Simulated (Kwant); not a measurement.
Model: Hückel tight-binding model, one pz orbital an atom, one spin, coherent transport at 0 K (Kwant). Conductance is in e²/h.

Model system: π system c1ccncc1 between two chain leads. The π system is taken as planar. Atoms are numbered from 0 in the order of the SMILES. Site energies (eV, carbon 0): [0.0, 0.0, 0.0, -1.35, 0.0, 0.0]. Bonds (i, j, β in eV): (0,1,-2.7) (1,2,-2.7) (2,3,-2.7) (3,4,-2.7) (4,5,-2.7) (5,0,-2.7). Leads: chains of hopping −4.1 eV, joined by −0.54 eV to atoms 0 and 1.

Site energies and bond integrals are typed Hückel values.

Sweep values stay those of the base run.

One input was changed, with this effect: transmission at E = 0 0.00069 → < 1e-12.

Which change was it?
A. contacts moved from atoms [0, 1] to [1, 5]
B. contacts moved from atoms [0, 1] to [1, 4]
C. contacts moved from atoms [0, 1] to [2, 4]
D. contacts moved from atoms [0, 1] to [1, 2]
E. contacts moved from atoms [0, 1] to [0, 2]

A, contacts moved from atoms [0, 1] to [1, 5]
